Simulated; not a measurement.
Terminations of the (111) surface of germanium, measured from the surface 'H on every dangling bond'. Atoms come from or go to: B: alpha boron, C: graphite, Cl: ½ Cl2(g), Ga: alpha gallium, Ge: germanium, H: ½ H2(g), P: black phosphorus, Si: silicon, Sn: beta tin. ΔE is the energy of forming the row's surface from that one (negative: more stable at these reservoirs); the vacuum level's shift is aligned on the shared bottom. No zero-point or thermal terms. These are constructed structures in small cells; real faces may alloy, dewet or reconstruct in larger ones, and not all known structures of the face are among them. Slabs of about 15 Å with all that they carry, Fermi-Dirac smearing of 0.025 eV. Bottom of the slabs: built like the top, H on every dangling bond, free. Relaxed from the named starts with such symmetry as they have, on meshes of like density; energies extrapolated to zero smearing; no spin-orbit coupling, no U. Spin-polarised runs, if any, are marked in brackets, and their order is one that fits the cell; the others ran without spin. A dash marks a value that is undefined for that row (no clear gap, or no work function of a gapped slab) or was not read reliably on its mesh.

Level of theory: PBE (plane waves to 420 eV, PAW).

```tsv
surface	atoms added per 1x1	ΔE per 1x1 (eV)	shift of the vacuum level (eV)	work function (eV)
C on one of 1 surface atoms, Cl on every dangling bond	+1 C, +1 Cl, -1 Ge, -1 H	2.33	0.71	5.16
B on one of 1 atoms under the surface, Cl on every dangling bond [spin start, no net moment]	+1 B, +1 Cl, -1 Ge, -1 H	0.60	2.20	6.87
Cl on every dangling bond	+1 Cl, -1 H	___	1.67	–
Ga on one of 1 atoms under the surface, H on every dangling bond [spin start, no net moment]	+1 Ga, -1 Ge	0.43	0.53	–
Ga on one of 1 atoms under the surface, Cl on every dangling bond [spin start, no net moment]	+1 Cl, +1 Ga, -1 Ge, -1 H	-1.10	1.53	–
Si on all atoms bonded under the surface atoms, H on every dangling bond	-1 Ge, +1 Si	0.06	-0.02	–
Sn on one of 1 atoms under the surface, H on every dangling bond	-1 Ge, +1 Sn	0.34	-0.06	4.04
Si on the surface atoms and those under them, H on every dangling bond	-2 Ge, +2 Si	0.00	-0.07	–
C on one of 1 atoms under the surface, Cl on every dangling bond (1 C–Ge bonds formed)	+1 C, +1 Cl, -1 Ge, -1 H	1.59	1.92	–
P on one of 1 atoms of the third shell, H on every dangling bond [spin start, no net moment]	-1 Ge, +1 P	0.44	-0.46	–
P on one of 1 atoms under the surface, H on every dangling bond [spin start, no net moment]	-1 Ge, +1 P	0.43	-0.09	–
P on one of 1 atoms under the surface, no caps	-1 Ge, -1 H, +1 P	___	0.19	–
```

Q: Fill in the missing entries.

A: 
- Cl on every dangling bond, ΔE per 1x1 (eV): -1.39
- P on one of 1 atoms under the surface, no caps, ΔE per 1x1 (eV): 0.15
